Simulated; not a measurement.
System: MoPt2 (Immm, No. 71). Method: PBEsol-D3(BJ) (PAW).

Settings: plane-wave cutoff 520 eV, 24×24×24 k mesh, Fermi–Dirac smearing 0.05 eV, no spin polarisation, scalar-relativistic PAW data made under PBE.

Results at a series of volumes:

```json
[
 {"V (Å³/atom)": "13.898", "E − E_lowest (meV/atom)": "25.83"},
 {"V (Å³/atom)": "14.188", "E − E_lowest (meV/atom)": "6.19"},
 {"V (Å³/atom)": "14.477", "E − E_lowest (meV/atom)": "0.00"},
 {"V (Å³/atom)": "14.767", "E − E_lowest (meV/atom)": "5.74"},
 {"V (Å³/atom)": "15.057", "E − E_lowest (meV/atom)": "22.08"}
]
```

Task: What bulk modulus B0 and pressure derivative B′ does a third-order Birch–Murnaghan fit give?

Result: V0 = 14.477 Å³/atom, B0 = 330 GPa, B′ = 4.9 (fit to the energies at full precision).

Shape and atoms are relaxed at each volume.

Note: the relaxation could not lower the start's symmetry, so the cell can be a saddle point above a distorted one.

Spin–orbit coupling is not included.

Static lattice: no zero-point or thermal effects.

Cost on a shared machine: roughly 40 core-minutes.
